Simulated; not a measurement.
Consider interstitial Li in BeTe (F-43m), charge state +1. The step: a direct jump of one Li atom; the atom moves 2.44 Å along (0.25, 0.25, -0.25) of the unit cell; the moving atom starts with neighbours 4 Be at 2.54; 6 Te at 2.85 Å and ends with 3 Be at 2.87, 3 Be at 2.88; 4 Te at 2.54 Å. DFT values are from the program (plane-wave PAW, 420 eV unless said) in a cell of 64 host sites, spin-restricted, static, with no finite-size correction. The charge state is imposed; whether it is stable for some Fermi level was not computed. Sites that were not tried may lie lower. For the PBE band: the saddle point's order was not checked, and it lies on a symmetry element of the cell, where a band can be held.

```
Level                                                              Forward barrier (eV)  Cost of the band or of the saddle's single point
-----------------------------------------------------------------  --------------------  ------------------------------------------------
CHGNet universal potential (has no charge state), its own band                     0.51                                                 -
PBE, the Γ point alone, band relaxed                                               0.71            about 11 core-minutes (a rough figure)
PBE, a 2×2×2 k-point mesh shifted by half a step, same geometries                  0.73                            roughly 4 core-minutes
```

The program is a first-principles code.
